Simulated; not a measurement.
BeTe under load (space group I-4m2), the program with PBEsol with spin-orbit coupling, rigid bands. Condition of this run: biaxial stress xx = yy = 2 GPa (compression positive) (the target of the relaxation). Band gap 1.35 eV, N_c = 1.56e19 cm⁻³ and N_v = 4.42e18 cm⁻³ at 300 K, conductivity masses along y (a = (0.00, 2.75, 2.84) Å; b = (2.75, 0.00, 2.84) Å; c = (2.75, 2.75, 0.00) Å) of 0.443 mₑ (electrons) and 0.333 mₑ (holes). Take k_BT = 0.02585 eV.

Problem. What thermal injection velocity √(2k_BT/πm) limits a ballistic channel along the direction named?

Solution. 8.08e6 cm/s for electrons and 9.32e6 cm/s for holes, a ratio of √(m_h/m_e) = 0.867, for dilute carriers.

Problem. A film of it is 3 nm thick, with its normal along the direction named. Estimate the confinement energies in an infinite well.

Solution. ħ²π²/(2m t²) = 0.376 eV·nm²/(m/mₑ × t²) gives 94.3 meV for electrons and 125 meV for holes, so the gap would widen to about 1.57 eV. Finite barriers and nonparabolic bands lower this, and with several valleys or bands the heaviest mass along the normal sets the lowest level, not this average.

Problem. What built-in voltage has an abrupt junction with N_A = 1e17 and N_D = 1e17 cm⁻³, all dopants ionised?

Solution. V_bi = E_g/e − (k_BT/e) ln(N_c N_v/(N_A N_D)) = 1.35 − 0.02585 × 8.84 = 1.12 V, for the computed gap.

Rigid bands with the computed gap; masses take one relaxation time for all states.
